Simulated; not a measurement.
Consider the formation energy of SiC (rock salt, Fm-3m) from the elements. Reaction: C (graphite) + Si (diamond) → SiC (rock salt). A negative value means that the right-hand side lies lower. The value is per atom of the solid.

SiC (rock salt, Fm-3m), 2 atoms in the cell; this is a structure built by hand that this text hasn't matched to a measured one, k-point mesh 14×14×14 on the run's own vectors.
```
CSi
1.0
    0.00000     2.00833     2.00833
    2.00833     0.00000     2.00833
    2.00833     2.00833     0.00000
C Si
1 1
Cartesian
  0.00000   0.00000   0.00000
  2.00833   2.00833   2.00833
```

C (graphite, P6₃/mmc), 4 atoms in the cell, k-point mesh 18×18×6 on the run's own vectors. Conventional cell: a = b = 2.465 Å, c = 6.741 Å, α = β = 90.00°, γ = 120.00°.

Si (diamond, Fd-3m), 2 atoms in the cell, k-point mesh 10×10×10 on the run's own vectors. Conventional cell: a = b = c = 5.421 Å, α = β = γ = 90.00°.

Computed with an electronic-structure code (plane waves, PAW), its PAW set soft_1, cutoff 420 eV, 500 eV for r2SCAN. The structures are at rest with PBE+D3(BJ); other levels are single points on them. Neutral cells; Fermi-Dirac smearing of at most 0.05 eV in the solids, energies taken to zero width. The lattices are those relaxed with PBE+D3(BJ), so at other levels the solids can be strained, which adds to the spread. A dispersion term (D3(BJ), or D4 for r2SCAN) was computed beside these levels and is taken off wherever the name lacks it. Space groups of crystals are read within 0.01 Å. No zero-point or thermal terms.

Problem. Give the value at the level PBE.

Solution. 0.53 eV/atom, for C (graphite) + Si (diamond) → SiC (rock salt).

Problem. List the value at the remaining levels and say how far they part.

Solution. 
```
Method     value (eV/atom)  less PBE
---------  ---------------  --------
r2SCAN                0.52     -0.01
r2SCAN+D4             0.48     -0.05
```

The levels shown span 0.05 eV/atom, from r2SCAN+D4 (0.48) to PBE (0.53).

The program is a first-principles code.
